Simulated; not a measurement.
Gap of zinc blende MgSe, (110) cell, strained to HgSe (MgSe held in this type, which need not be the stable form; held in plane at the lattice of HgSe), on one geometry relaxed at PBE.

Levels used, each named beside its values: r2SCAN (plane waves to 500 eV, PAW); HSE06 (plane waves to 420 eV, PAW). Geometries and values that name no level are of the first. No spin–orbit coupling. Its k-point mesh 7×5×8, Fermi–Dirac width 0.01 eV. HSE06 ran on meshes of its own (5×3×5); its edges and gaps are taken over the mesh and over extra points off it, mostly where PBE has its edges.

| level | gap (eV) |
|---|---|
| r2SCAN | [?] |
| HSE06 | 2.93 |

Q: Fill in the missing entries.

A: 
- r2SCAN, gap (eV): 2.65
